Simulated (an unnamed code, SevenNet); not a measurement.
For InSe (P6₃/mmc, No. 194, 8 atoms in the cell; start mp-20485; a measured phase of this formula has another space group), the machine-learned potential SevenNet-l3i5 (trained on PBE and PBE+U data) gives:

```
Item                  Result
------------------  --------
lattice constant a   4.092 Å
c axis length       19.583 Å
```

Problem. What does PBE-D3(BJ) (unnamed code, plane waves, PAW) give for the same quantities?

Solution. 
- lattice constant a: 4.032 Å (falls by 1.5 %)
- lattice parameter c: 16.761 Å (drops by 14 %)

Changes are worked out from the printed values.

Unless a cell is named, each level is at its own relaxed cell (SevenNet-l3i5 35.50, PBE-D3(BJ) 29.50 Å³/atom).

Caveats: InSe is layered, and SevenNet-l3i5 keeps the same layers but sets them further apart than PBE-D3(BJ) does. It learnt from PBE data without a dispersion term, which favours wider gaps, but without a plain PBE result this can't be told apart from the potential's own misfit; the relaxation could not lower the start's symmetry, so the cell can be a saddle point above a distorted one (SevenNet-l3i5, PBE-D3(BJ)). The unnamed code's density-functional and Hartree–Fock values are scalar-relativistic unless marked +SOC, with PAW data made under PBE.

A start named mp-… is a Materials Project structure, which need not be a measured phase.
